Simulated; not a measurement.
**A computed series for GaN: response to strain**

The parent structure is GaN in the zinc blende structure (space group F-43m, No. 216).

```yaml
crystal:
  lattice:
    - [0.00000, 2.27425, 2.27425]
    - [2.27425, 0.00000, 2.27425]
    - [2.27425, 2.27425, 0.00000]
  atoms:
    - { symbol: Ga, position: [0.00000, 0.00000, 0.00000] }
    - { symbol: N, position: [0.25000, 0.25000, 0.25000] }
```

Cartesian axes are those of the cell as printed.

Strains are applied to the cell and any free atomic positions relax; under biaxial strain the out-of-plane vector relaxes too.

The values are results of PBE (PAW; 420 eV plane waves; spin-orbit coupling left out), not measurements.

```json
[
 {"case": "base", "out-of-plane strain": "–", "electron mass": "0.14 mₑ (at Γ)"},
 {"case": "biaxial strain −3.00 %, plane normal [001], relaxed out of plane", "out-of-plane strain": "+3.00 %", "electron mass": "0.17 mₑ out of plane, 0.15 mₑ in plane (at Γ)"},
 {"case": "biaxial strain −2.50 %, plane normal [001], relaxed out of plane", "out-of-plane strain": "…", "electron mass": "0.16 mₑ out of plane, 0.15 mₑ in plane (at Γ)"},
 {"case": "biaxial strain −2.00 %, plane normal [001], relaxed out of plane", "out-of-plane strain": "+2.02 %", "electron mass": "0.16 mₑ out of plane, 0.15 mₑ in plane (at Γ)"},
 {"case": "biaxial strain −1.50 %, plane normal [001], relaxed out of plane", "out-of-plane strain": "+1.53 %", "electron mass": "0.15 mₑ out of plane, 0.15 mₑ in plane (at Γ)"},
 {"case": "biaxial strain −1.00 %, plane normal [001], relaxed out of plane", "out-of-plane strain": "…", "electron mass": "0.15 mₑ (at Γ)"},
 {"case": "biaxial strain −0.50 %, plane normal [001], relaxed out of plane", "out-of-plane strain": "+0.52 %", "electron mass": "0.14 mₑ (at Γ)"},
 {"case": "biaxial strain +0.50 %, plane normal [001], relaxed out of plane", "out-of-plane strain": "-0.52 %", "electron mass": "0.14 mₑ (at Γ)"},
 {"case": "biaxial strain +1.00 %, plane normal [001], relaxed out of plane", "out-of-plane strain": "-1.05 %", "electron mass": "0.14 mₑ (at Γ)"},
 {"case": "biaxial strain +2.00 %, plane normal [001], relaxed out of plane", "out-of-plane strain": "-2.12 %", "electron mass": "0.12 mₑ out of plane, 0.13 mₑ in plane (at Γ)"}
]
```

Q: Some entries are withheld; estimate them.

A: 
- biaxial strain −2.50 %, plane normal [001], relaxed out of plane, out-of-plane strain: +2.51 %
- biaxial strain −1.00 %, plane normal [001], relaxed out of plane, out-of-plane strain: +1.02 %

The levels and masses belong to the bands next to the band gap. Masses are band curvatures over ±0.01 Å⁻¹ around the edge. No phonon test of stability was made. This is not the structure that GaN has at room temperature and ambient pressure.
